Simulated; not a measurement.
Start of a relaxation of (CaO)10/(ZrC)2 rock salt (001) superlattice on CaO:

```
CELL_PARAMETERS angstrom
      3.41619     0.00000     0.00000
      0.00000     3.41619     0.00000
      0.00000     0.00000    28.76682
ATOMIC_POSITIONS crystal
  Ca 0.00000 0.00000 0.00000
  O  0.50000 0.50000 0.00000
  Ca 0.50000 0.50000 0.08397
  O  0.00000 0.00000 0.08397
  Ca 0.00000 0.00000 0.16794
  O  0.50000 0.50000 0.16794
  Ca 0.50000 0.50000 0.25192
  O  0.00000 0.00000 0.25192
  Ca 0.00000 0.00000 0.33589
  O  0.50000 0.50000 0.33589
  Ca 0.50000 0.50000 0.41986
  O  0.00000 0.00000 0.41986
  Ca 0.00000 0.00000 0.50383
  O  0.50000 0.50000 0.50383
  Ca 0.50000 0.50000 0.58781
  O  0.00000 0.00000 0.58781
  Ca 0.00000 0.00000 0.67178
  O  0.50000 0.50000 0.67178
  Ca 0.50000 0.50000 0.75575
  O  0.00000 0.00000 0.75575
  Zr 0.00000 0.00000 0.83781
  C  0.50000 0.50000 0.83781
  Zr 0.50000 0.50000 0.91794
  C  0.00000 0.00000 0.91794
```

Method: PBE (plane waves to 420 eV, PAW). No spin–orbit coupling. Its k-point mesh 11×11×2, Fermi–Dirac width 0.05 eV.

Held fixed: cell quantities a, b, angles; free forces relaxed under 0.02 eV/Å.

### Question
What does it relax into, and how much energy is released?

### Answer
The energy falls by 0.116 eV, and the end has space group P4/nmm, which the start had and the run cannot lower.

```
CELL_PARAMETERS angstrom
      3.41619     0.00000     0.00000
      0.00000     3.41619     0.00000
      0.00000     0.00000    28.95113
ATOMIC_POSITIONS crystal
  Ca 0.00000 0.00000 0.00259
  O  0.50000 0.50000 0.00084
  Ca 0.50000 0.50000 0.08589
  O  0.00000 0.00000 0.08632
  Ca 0.00000 0.00000 0.16936
  O  0.50000 0.50000 0.16925
  Ca 0.50000 0.50000 0.25275
  O  0.00000 0.00000 0.25278
  Ca 0.00000 0.00000 0.33617
  O  0.50000 0.50000 0.33616
  Ca 0.50000 0.50000 0.41958
  O  0.00000 0.00000 0.41959
  Ca 0.00000 0.00000 0.50300
  O  0.50000 0.50000 0.50297
  Ca 0.50000 0.50000 0.58639
  O  0.00000 0.00000 0.58650
  Ca 0.00000 0.00000 0.66986
  O  0.50000 0.50000 0.66943
  Ca 0.50000 0.50000 0.75316
  O  0.00000 0.00000 0.75491
  Zr 0.00000 0.00000 0.83807
  C  0.50000 0.50000 0.83918
  Zr 0.50000 0.50000 0.91768
  C  0.00000 0.00000 0.91657
```
